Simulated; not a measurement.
MgSe under load (space group I4/mmm), r2SCAN with spin-orbit coupling, rigid bands. Condition of this run: biaxial stress xx = yy = -2 GPa (compression positive) (the target of the relaxation). Band gap 2.19 eV, N_c = 4.75e18 cm⁻³ and N_v = 1.91e19 cm⁻³ at 300 K, conductivity masses along x (a = (0.00, 2.78, 2.71) Å; b = (2.78, 0.00, 2.71) Å; c = (2.78, 2.78, 0.00) Å) of 0.272 mₑ (electrons) and 0.855 mₑ (holes). Take k_BT = 0.02585 eV.

Task: A film of it is 5 nm thick, with its normal along the direction named. Estimate the confinement energies in an infinite well.

Result: ħ²π²/(2m t²) = 0.376 eV·nm²/(m/mₑ × t²) gives 55.3 meV for electrons and 17.6 meV for holes, so the gap would widen to about 2.26 eV. Finite barriers and nonparabolic bands lower this, and with several valleys or bands the heaviest mass along the normal sets the lowest level, not this average.

Task: Find the intrinsic carrier density and the intrinsic Fermi level.

Result: n_i = √(N_c N_v) exp(−E_g/2k_BT) = 9.52e18 × exp(−42.36) = 3.8e0 cm⁻³. The level lies (k_BT/2) ln(N_v/N_c) = 18 meV from mid-gap (positive towards the conduction band). Each 0.1 eV added to the gap lowers n_i by a factor of 6.9.

Task: What built-in voltage has an abrupt junction with N_A = 1e16 and N_D = 1e17 cm⁻³, all dopants ionised?

Result: V_bi = E_g/e − (k_BT/e) ln(N_c N_v/(N_A N_D)) = 2.19 − 0.02585 × 11.42 = 1.89 V, for the computed gap.

Rigid bands with the computed gap; masses take one relaxation time for all states.
